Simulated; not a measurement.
A run: SiO2 with a change (biaxial strain −1.16 %, plane normal [001], relaxed out of plane); PBE (PAW, scalar-relativistic without spin-orbit coupling).

Input:

Input:
```yaml
crystal:
  lattice:
    - [5.0255238004, 0, 0]
    - [0, 5.0255238004, 0]
    - [0, 0, 7.1415159738]
  atoms:
    - { symbol: Si, position: [0.2937873898, 0.2937873898, 0] }
    - { symbol: Si, position: [0.7937873898, 0.2062126102, 0.75] }
    - { symbol: Si, position: [0.2062126102, 0.7937873898, 0.25] }
    - { symbol: Si, position: [0.7062126102, 0.7062126102, 0.5] }
    - { symbol: O, position: [0.2412056818, 0.0933179638, 0.1741725892] }
    - { symbol: O, position: [0.7412056818, 0.4066820362, 0.5758274108] }
    - { symbol: O, position: [0.2587943182, 0.5933179638, 0.0758274108] }
    - { symbol: O, position: [0.7587943182, 0.9066820362, 0.6741725892] }
    - { symbol: O, position: [0.9066820362, 0.7587943182, 0.3258274108] }
    - { symbol: O, position: [0.4066820362, 0.7412056818, 0.4241725892] }
    - { symbol: O, position: [0.5933179638, 0.2587943182, 0.9241725892] }
    - { symbol: O, position: [0.0933179638, 0.2412056818, 0.8258274108] }
basis: { ecutwfc: 420, ecutrho_ratio: 4, xc_grid: 2, fft_grid_basis: typed }
kpoints: { mp_grid: { grid: [5, 5, 4] } }
hamiltonian:
  xc: pbe
  dispersion: none
  pseudopotentials: { kind: paw }
scf: { occupations: { method: fermi_dirac, width: 0.05 } }
relax: { f_tol: 0.005, max_steps: 50, cell: { stress_tol: 0.01, fix: [a, b, gamma] } }
output: { forces: true, stress: true }
checkpoint: { write: state.ck, write_every: 1000 }
```

Output (explanatory and most iteration lines left out):

```
Relaxation: its limit of steps is 50 (relax.max_steps)
Pseudopotential: Si, paw, valence charge 4
Pseudopotential: O, paw, valence charge 6
Crystal: 12 atoms, lattice volume = 180.365 Å³
Basis set: ecut = 420 eV, 3563 PW (Γ), exchange–correlation on 72×72×96 points (8 copies of the dense FFT grid, shifted against one another)
Bands: 44, of which v1, the nominal top of the filled ones, is band 32 counted from 1 (31 counted from 0)
Symmetry: 8 space group operations
Space group: P41212 (ITA 92), of the structure as read, at distance tolerance 5.7e-5 Å
k-points: 18 of 100 (time reversal used)
Functional: x = pbe(κ = 0.804, μ = 0.2195149727645171), c = pbe(β = 0.06672455060314922)
SCF iter   1: F=—  HF=-7096.333092 eV  |F-HF|=—  |Δ(HF+E_count)|=         —  Δρ=9.91e-4  dr2=5.95e-4  ethr=1.77e-3  ⟨swp⟩=6.7  Hψ=4138  notcnv=0  defer=45
SCF iter   2: F=—  HF=-7096.336076 eV  |F-HF|=—  |Δ(HF+E_count)|=   2.98e-3  Δρ=4.91e-4  dr2=1.30e-4  ethr=9.29e-7  ⟨swp⟩=2.6  Hψ=1541  notcnv=0  defer=56
SCF 1 converged in 6 iterations: F = -7096.337128 eV  dr2 = 3.16e-9
relax step   1: F+E_penalty+E_count = -7096.33712845 eV  Δ(F+E_penalty+E_count) = +0.000e0 eV  max|allowed force component| = 3.806e-1 eV/Å  Δτ_max = 0.0000 Å  P = +2.842 GPa  Ω = 180.365 Å³  fix = [a, b, gamma]  reactions: a +3.693, b +3.693 GPa  (6 SCF iters, dr2 threshold 1.00e-7 eV, accepted)
[... steps on the carried basis left out ...]
relax step   9: F+E_penalty+E_count = -7096.37229682 eV  Δ(F+E_penalty+E_count) = -1.830e-4 eV  max|allowed force component| = 4.982e-5 eV/Å  Δτ_max = 0.0007 Å  P = +0.478 GPa  Ω = 178.889 Å³  energy of the carried Pulay correction = +1.789e-4 eV  fix = [a, b, gamma]  reactions: a +0.718, b +0.718 GPa  (6 SCF iters, dr2 threshold 4.94e-10 eV, accepted)
Crystal: 12 atoms, lattice volume = 178.889 Å³
SCF iter   1: F=—  HF=-7096.371601 eV  |F-HF|=—  |Δ(HF+E_count)|=         —  Δρ=3.77e-6  dr2=5.34e-9  ethr=1.54e-7  ⟨swp⟩=3.9  Hψ=6444  notcnv=0
SCF iter   2: F=—  HF=-7096.372144 eV  |F-HF|=—  |Δ(HF+E_count)|=   5.43e-4  Δρ=2.21e-6  dr2=2.34e-9  ethr=8.35e-12  ⟨swp⟩=3.5  Hψ=2028  notcnv=0
SCF 10 converged in 5 iterations: F = -7096.372144 eV  dr2 = 2.53e-12
SCF converged after 5 iterations
Free energy (F): -7096.372144 eV
Internal energy: -7096.372144 eV  (E = F + TS)
E sigma→0 (E₀):  -7096.372144 eV
Fermi energy:    3.882717 eV
--- Forces (eV/Å), atoms counted from 1 ---
  atom   1  Si     0.00002801     0.00002801    -0.00000000
  atom   2  Si     0.00002801    -0.00002801     0.00000000
  atom   3  Si    -0.00002801     0.00002801     0.00000000
  atom   4  Si    -0.00002801    -0.00002801    -0.00000000
  atom   5  O     -0.00004487     0.00004734     0.00005730
  atom   6  O     -0.00004487    -0.00004734    -0.00005730
  atom   7  O      0.00004487     0.00004734    -0.00005730
  atom   8  O      0.00004487    -0.00004734     0.00005730
  atom   9  O     -0.00004734     0.00004487    -0.00005730
  atom  10  O     -0.00004734    -0.00004487     0.00005730
  atom  11  O      0.00004734     0.00004487     0.00005730
  atom  12  O      0.00004734    -0.00004487    -0.00005730
--- Stress (GPa, compression-positive) ---
        0.717837       0.000000       0.000000
        0.000000       0.717837       0.000000
        0.000000       0.000000      -0.003389
  P = ⅓ Tr σ = 0.4774 GPa (4.774 kbar)
--- Relaxed structure (7 steps of the walk, 7 accepted, 3 SCFs on fresh bases) ---
  cell:  # Å, volume = 178.8885 Å³
    - [5.0255238004, -1.2287857167120444e-97, 1.1421123354900554e-18]
    - [-1.2287857167120444e-97, 5.0255238004, -2.1409959352634692e-34]
    - [1.6229976837692135e-18, -3.042460304398111e-34, 7.08304131968923]
  atoms:
    - { symbol: Si, position: [0.2983204704282681, 0.2983204704282681, -8.347843801356952e-20] }
    - { symbol: Si, position: [0.7983204704282679, 0.201679529571732, 0.75] }
    - { symbol: Si, position: [0.201679529571732, 0.7983204704282679, 0.25000000000000006] }
    - { symbol: Si, position: [0.701679529571732, 0.701679529571732, 0.5000000000000001] }
    - { symbol: O, position: [0.2395935671778624, 0.1030141665861607, 0.17806037919434026] }
    - { symbol: O, position: [0.7395935671778625, 0.39698583341383925, 0.5719396208056599] }
    - { symbol: O, position: [0.2604064328221376, 0.6030141665861608, 0.0719396208056598] }
    - { symbol: O, position: [0.7604064328221376, 0.8969858334138394, 0.6780603791943403] }
    - { symbol: O, position: [0.8969858334138394, 0.7604064328221376, 0.32193962080565985] }
    - { symbol: O, position: [0.39698583341383925, 0.7395935671778625, 0.42806037919434026] }
    - { symbol: O, position: [0.6030141665861608, 0.2604064328221376, 0.9280603791943404] }
    - { symbol: O, position: [0.1030141665861607, 0.2395935671778624, 0.8219396208056599] }
```

Whether these cells are dynamically stable was not tested. The cell was made from SiO2 (space group P4_12_12, No. 92) by this change: biaxial strain −1.16 %, plane normal [001], relaxed out of plane.
